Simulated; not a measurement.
## What uniaxial stress, 2 GPa tension along z does to Fe3PtN

Consider Fe₃PtN in the anti-perovskite structure (space group Pm-3m, No. 221; a = 3.796 Å; ferromagnetic; a cell from a computed database, its experimental status unchecked). Axes: x, y, z lie along the cube axes.

Perturbation: uniaxial stress, 2 GPa tension along z; all other stress components relax to zero.

The values are results of PBEsol, scalar-relativistic without spin-orbit coupling, not measurements. Settings: 12×12×12 k-points, 0.05 eV Fermi–Dirac smearing.

```tsv
quantity	base	changed	shift
volume per atom	10.94 Å³	10.97 Å³	+0.03 Å³
energy relative to the base (free energy F)	0 meV/atom	+0.4 meV/atom	+0.4 meV/atom
band gap	zero	zero	–
magnetic state	ferromagnetic	ferromagnetic	–
largest site moment	2.26 μB	2.29 μB	+0.03 μB
strain response (xx, yy, zz) (rough)	–	(−0.17, −0.17, +0.63) %	–
```

The magnetic state is the one reached from the starting moments; the real material's order can differ, and small cells can't hold many antiferromagnetic ones. Without a gap, meshes like the base's 12×12×12 leave anisotropic stresses uncertain by several tenths of a GPa, and small strain energies with them. Stability under load was not tested beyond the relaxation.
